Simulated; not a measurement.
```
CELL_PARAMETERS angstrom
      3.13023     0.00000     0.01033
     -1.56512     2.71086    -0.00516
      0.01656     0.00000     5.01801
ATOMIC_POSITIONS crystal
  Al 0.33297 0.66666 0.00023
  Al 0.66631 0.33334 0.50023
  N  0.33370 0.66668 0.38177
  N  0.66702 0.33332 0.88177
```

No spin polarisation.

The values are results of PBE, without spin-orbit coupling, not measurements. Γ-centred 12×12×7 mesh, Fermi–Dirac width 0.05 eV.

Task: What is the computed band gap?

Result: 4.03 eV.

Task: Estimate the stress (xx, yy, zz, yz, xz, xy; compression positive).

Result: (0.00, 0.01, 0.01, 0.00, -0.74, 0.00) GPa.

The cells carry an imposed strain or load. Stability against distortions was not tested. The cell was made from AlN in the wurtzite structure (space group P6_3mc, No. 186) by this change: tensor shear ε_xz = +0.33 %.
